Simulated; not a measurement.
End structure of monolayer 1T ZrS2 under +6 % biaxial strain:

```yaml
crystal:
  lattice:
    - [3.90667, 0.00000, 0.00000]
    - [-1.95334, 3.38328, 0.00000]
    - [0.00000, 0.00000, 22.00000]
  atoms:
    - { symbol: Zr, position: [0.00000, 0.00000, 0.50000] }
    - { symbol: S, position: [0.33333, 0.66667, 0.56085] }
    - { symbol: S, position: [0.66667, 0.33333, 0.43914] }
```

Model: 3-atom slab, 12x12x1 mesh, Fermi-Dirac 0.025 eV, dipole correction, all atoms relaxed; symmetry of the start imposed; no spin, no spin-orbit, no U.

Predict the gap of the slab on its k-mesh from PBE run with an electronic-structure code.

1.63 eV

Predict the highest filled level below the top vacuum level from PBE.

6.64 eV
